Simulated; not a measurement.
Consider the following.

```xyz
6
Lattice="3.2790 0.0000 0.0000 -1.6395 2.8397 0.0000 0.0000 0.0000 13.9447" Properties=species:S:1:pos:R:3 pbc="T T T"
Se     0.0000     0.0000     1.8012
W      0.0000     1.8931     3.4862
Se     0.0000     0.0000     5.1712
Se     0.0000     0.0000     8.7735
W      1.6395     0.9466    10.4586
Se     0.0000     0.0000    12.1436
```

No spin polarisation.

Calculations: PBE-D3(BJ) (PAW; 420 eV plane waves; scalar-relativistic without spin-orbit coupling), earlier PAW set. Γ-centred 12×12×3 mesh, Fermi–Dirac width 0.05 eV.

**Question.** Estimate the gap character (in this cell's own zone, which can be folded).

**Answer.** Indirect, Γ → K–Γ (47 % along).

**Question.** Estimate the band gap.

**Answer.** 1.23 eV.

**Question.** What is the computed width of the top valence band?

**Answer.** 1.28 eV.

With W present, leaving out spin-orbit coupling can change the band edges. Whether these cells are dynamically stable was not tested. The cell was made from WSe2 in the 2H-MoS2 type structure (space group P6_3/mmc, No. 194; layered, stacked along the Cartesian z axis) by this change: the layers are restacked (two layers a cell, second turned by 180° and shifted by a/√3 one way, start P6_3/mmc; a/√3 is a third of the long diagonal of a hexagonal layer's cell, and shifts in brackets are in units of the in-plane vectors) and relaxed.
